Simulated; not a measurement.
## Response to strain in SrTe

Base system: SrTe in the rock salt structure (space group Fm-3m, No. 225).

```
SrTe
1.0
    0.00000     3.35950     3.35950
    3.35950     0.00000     3.35950
    3.35950     3.35950     0.00000
Sr Te
1 1
Direct
  0.00000   0.00000   0.00000
  0.50000   0.50000   0.50000
```

Cartesian axes are those of the cell as printed.

Strains are applied to the cell and any free atomic positions relax; under biaxial strain the out-of-plane vector relaxes too; under stress the whole cell relaxes.

Levels (PAW): PBE (420 eV, scalar-relativistic without spin-orbit coupling); PBEsol (420 eV, scalar-relativistic without spin-orbit coupling).

The base cell above is that of PBE; each level relaxes its own structures.

```tsv
case	shift of the gap caused by the change, PBE	shift of the gap caused by the change, PBEsol
biaxial strain +1.62 %, plane normal [001], relaxed out of plane	+0.05 eV	[?]
biaxial strain −3.23 %, plane normal [111], relaxed out of plane	-0.22 eV	-0.23 eV
biaxial strain +4.22 %, plane normal [111], relaxed out of plane	-0.14 eV	-0.15 eV
uniaxial strain ε_xx = −0.58 %	-0.02 eV	-0.02 eV
uniaxial stress, 3 GPa compression along z	-0.10 eV	[?]
tensor shear ε_yz = +0.46 %	-0.02 eV	[?]
```

Question: What belongs in the blanks?

Answer: 
- biaxial strain +1.62 %, plane normal [001], relaxed out of plane, shift of the gap caused by the change, PBEsol: +0.06 eV
- uniaxial stress, 3 GPa compression along z, shift of the gap caused by the change, PBEsol: -0.11 eV
- tensor shear ε_yz = +0.46 %, shift of the gap caused by the change, PBEsol: -0.02 eV

The two levels differ by at most about 0.02 eV. They put the cases in the same order.

With Te present, leaving out spin-orbit coupling can change the band edges. Stability under load was not tested beyond the relaxation.
